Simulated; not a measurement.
What strain tensor (xx, yy, zz, yz, xz, xy) = (−0.03, +0.72, +2.07, −0.18, −0.51, +0.33) % does to CoSi

Consider CoSi (space group P2_13, No. 198; a = 4.431 Å; non-magnetic). Axes: x, y, z lie along the cube axes.

Modification: the symmetric strain tensor [-0.0003 0.0033 -0.0050; 0.0033 0.0072 -0.0018; -0.0050 -0.0018 0.0207]; the atoms relax in the strained cell.

All numbers come from PBE, no spin-orbit coupling. Γ-centred 11×11×11 mesh, Fermi–Dirac width 0.05 eV.

The volume per atom goes up by 0.30 Å³, from 10.87 Å³ to 11.17 Å³ and the shortest interatomic distance increases by 0.007 Å (2.316 Å → 2.323 Å). The energy increases by 7.5 meV/atom and the band gap remains zero. The largest internal atomic displacement is 0.012 Å and the stress (xx, yy, zz, yz, xz, xy; compression positive) is (-3.7, -5.2, -7.6, 0.4, 1.1, -0.7) GPa (rough).

Cost of the whole job for the changed cell (relaxation, final SCF and bands): roughly 10 core-minutes.

Without a gap, meshes like the base's 11×11×11 leave anisotropic stresses uncertain by several tenths of a GPa, and small strain energies with them. No phonon test of stability was made. Starting moments died away, wholly or in part, for the base; another magnetic solution may exist. The final runs are not spin-polarised. A zero or small gap of CoSi can be the functional's error rather than a property of the material.
